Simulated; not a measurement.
Consider a periodic stack without vacuum, C49 TiSi2 (0 1 0) on Si0.5Ge0.5, ordered in pairs of (001) planes (0 0 1) (film strained to the substrate, started from cuts of the bulks and a machine-learned relaxation; slabs Ge24Si16 and Ti20Si40, which can lie off the formulas): substrate slab Ge24Si16, film Ti20Si40, surface cells [[-2, -2], [2, 0]] and [[2, -1], [1, 2]], film strained by -1.0 and -0.2 %, outermost planes Ge/Ge and Si/Si as cut, which need not be the usual terminations and can put a slab off its formula. Its start:

```yaml
crystal:
  lattice:
    - [7.91567, 0.00000, 0.02602]
    - [0.00000, 7.92656, 0.00247]
    - [-2.54234, -1.97228, 28.34343]
  atoms:
    - { symbol: Ge, position: [0.51536, 0.14850, 0.02076] }
    - { symbol: Ge, position: [0.47324, 0.61599, 0.03376] }
    - { symbol: Ge, position: [0.00444, 0.94821, 0.03511] }
    - { symbol: Ge, position: [0.98349, 0.42725, 0.03159] }
    - { symbol: Ge, position: [0.28732, 0.01993, 0.08025] }
    - { symbol: Ge, position: [0.25460, 0.52646, 0.08487] }
    - { symbol: Ge, position: [0.74746, 0.02021, 0.08060] }
    - { symbol: Ge, position: [0.75089, 0.52438, 0.08194] }
    - { symbol: Ge, position: [0.55462, 0.05886, 0.22918] }
    - { symbol: Ge, position: [0.55388, 0.55724, 0.22953] }
    - { symbol: Ge, position: [0.05066, 0.06061, 0.22927] }
    - { symbol: Ge, position: [0.05176, 0.55741, 0.22842] }
    - { symbol: Ge, position: [0.31927, 0.06915, 0.28122] }
    - { symbol: Ge, position: [0.31738, 0.57153, 0.28149] }
    - { symbol: Ge, position: [0.81790, 0.06914, 0.28257] }
    - { symbol: Ge, position: [0.82030, 0.57347, 0.28225] }
    - { symbol: Ge, position: [0.59236, 0.11165, 0.42920] }
    - { symbol: Ge, position: [0.60691, 0.60896, 0.43080] }
    - { symbol: Ge, position: [0.10069, 0.10832, 0.42890] }
    - { symbol: Ge, position: [0.12793, 0.59973, 0.42565] }
    - { symbol: Ge, position: [0.35333, 0.20702, 0.48021] }
    - { symbol: Ge, position: [0.38428, 0.62431, 0.48788] }
    - { symbol: Ge, position: [0.85471, 0.10314, 0.48502] }
    - { symbol: Ge, position: [0.89105, 0.60675, 0.47606] }
    - { symbol: Si, position: [0.27461, 0.78921, 0.13421] }
    - { symbol: Si, position: [0.27705, 0.28251, 0.13191] }
    - { symbol: Si, position: [0.77265, 0.78611, 0.13260] }
    - { symbol: Si, position: [0.77250, 0.28340, 0.13184] }
    - { symbol: Si, position: [0.53946, 0.29612, 0.17887] }
    - { symbol: Si, position: [0.53961, 0.79543, 0.17989] }
    - { symbol: Si, position: [0.03801, 0.29387, 0.17788] }
    - { symbol: Si, position: [0.03642, 0.79884, 0.17939] }
    - { symbol: Si, position: [0.33341, 0.83434, 0.33221] }
    - { symbol: Si, position: [0.33282, 0.33192, 0.33104] }
    - { symbol: Si, position: [0.83218, 0.83364, 0.33359] }
    - { symbol: Si, position: [0.82926, 0.33467, 0.33167] }
    - { symbol: Si, position: [0.59486, 0.34787, 0.37879] }
    - { symbol: Si, position: [0.59383, 0.84697, 0.38028] }
    - { symbol: Si, position: [0.09505, 0.33842, 0.37671] }
    - { symbol: Si, position: [0.09889, 0.84602, 0.37899] }
    - { symbol: Ti, position: [0.09929, 0.47232, 0.94591] }
    - { symbol: Ti, position: [0.50270, 0.66562, 0.94473] }
    - { symbol: Ti, position: [0.28428, 0.06245, 0.94626] }
    - { symbol: Ti, position: [0.90681, 0.86805, 0.94533] }
    - { symbol: Ti, position: [0.71497, 0.28061, 0.94799] }
    - { symbol: Ti, position: [0.76301, 0.53752, 0.80390] }
    - { symbol: Ti, position: [0.15623, 0.73836, 0.80320] }
    - { symbol: Ti, position: [0.95896, 0.14194, 0.80410] }
    - { symbol: Ti, position: [0.55411, 0.94365, 0.80578] }
    - { symbol: Ti, position: [0.35518, 0.33859, 0.80506] }
    - { symbol: Si, position: [0.05129, 0.43260, 0.78011] }
    - { symbol: Si, position: [0.45388, 0.63605, 0.78635] }
    - { symbol: Si, position: [0.25003, 0.03800, 0.78223] }
    - { symbol: Si, position: [0.84961, 0.83258, 0.78395] }
    - { symbol: Si, position: [0.65158, 0.23473, 0.78674] }
    - { symbol: Si, position: [0.81009, 0.59380, 0.97760] }
    - { symbol: Si, position: [0.21613, 0.77174, 0.98085] }
    - { symbol: Si, position: [0.01261, 0.17541, 0.97974] }
    - { symbol: Si, position: [0.60299, 0.97292, 0.95067] }
    - { symbol: Si, position: [0.40679, 0.37436, 0.97135] }
    - { symbol: Si, position: [0.88027, 0.35551, 0.87587] }
    - { symbol: Si, position: [0.28036, 0.55451, 0.87551] }
    - { symbol: Si, position: [0.07749, 0.95292, 0.87379] }
    - { symbol: Si, position: [0.68012, 0.75351, 0.87400] }
    - { symbol: Si, position: [0.47989, 0.15780, 0.88042] }
    - { symbol: Si, position: [0.98233, 0.65374, 0.87604] }
    - { symbol: Si, position: [0.37922, 0.85420, 0.87638] }
    - { symbol: Si, position: [0.18072, 0.25299, 0.87697] }
    - { symbol: Si, position: [0.78090, 0.05569, 0.87670] }
    - { symbol: Si, position: [0.58150, 0.45225, 0.87578] }
    - { symbol: Ti, position: [0.82203, 0.31234, 0.70620] }
    - { symbol: Ti, position: [0.23465, 0.51750, 0.70726] }
    - { symbol: Ti, position: [0.02886, 0.91750, 0.70836] }
    - { symbol: Ti, position: [0.62541, 0.71542, 0.70705] }
    - { symbol: Ti, position: [0.43339, 0.11792, 0.70588] }
    - { symbol: Ti, position: [0.89891, 0.58967, 0.56704] }
    - { symbol: Ti, position: [0.27027, 0.77601, 0.56492] }
    - { symbol: Ti, position: [0.08996, 0.18553, 0.56558] }
    - { symbol: Ti, position: [0.71438, 0.97592, 0.56570] }
    - { symbol: Ti, position: [0.46504, 0.39084, 0.55934] }
    - { symbol: Si, position: [0.77189, 0.29368, 0.55368] }
    - { symbol: Si, position: [0.15885, 0.46604, 0.52663] }
    - { symbol: Si, position: [0.98206, 0.86994, 0.52740] }
    - { symbol: Si, position: [0.58992, 0.68491, 0.56756] }
    - { symbol: Si, position: [0.39668, 0.06351, 0.55420] }
    - { symbol: Si, position: [0.93315, 0.61999, 0.72520] }
    - { symbol: Si, position: [0.33710, 0.82199, 0.72869] }
    - { symbol: Si, position: [0.13502, 0.22138, 0.72373] }
    - { symbol: Si, position: [0.73412, 0.02160, 0.72961] }
    - { symbol: Si, position: [0.53564, 0.42068, 0.73075] }
    - { symbol: Si, position: [0.00895, 0.40073, 0.63626] }
    - { symbol: Si, position: [0.40545, 0.59870, 0.63355] }
    - { symbol: Si, position: [0.20958, 0.00041, 0.63610] }
    - { symbol: Si, position: [0.81215, 0.80193, 0.63767] }
    - { symbol: Si, position: [0.60704, 0.20015, 0.62824] }
    - { symbol: Si, position: [0.70790, 0.49855, 0.63561] }
    - { symbol: Si, position: [0.11053, 0.70114, 0.63755] }
    - { symbol: Si, position: [0.91288, 0.10177, 0.63610] }
    - { symbol: Si, position: [0.50930, 0.90040, 0.63442] }
    - { symbol: Si, position: [0.31249, 0.30041, 0.63409] }
```

The start was prepared with a machine-learned potential, and the result is one local minimum, with the in-plane cell held and forces under 0.04 eV/Å; the film can end far from its bulk form.

These are PBE (plane waves to 420 eV, PAW) values and carry that method's errors. No spin–orbit coupling; the runs are not spin-polarised; PBE gaps are too small against experiment. Its k-point mesh 4×4×1, Fermi–Dirac width 0.05 eV.

Q: Predict the relaxed interface.

A: 
- period = 28.68 Å
- heights between the nearest atoms of the two slabs at the two interfaces = 1.49 and 1.58 Å
- Ge–Si contacts across the interfaces within 1.22 times the sum of covalent radii = 12, mean 2.56 Å
- Ge–Ti contacts across the interfaces within 1.22 times the sum of covalent radii = 8, mean 2.75 Å
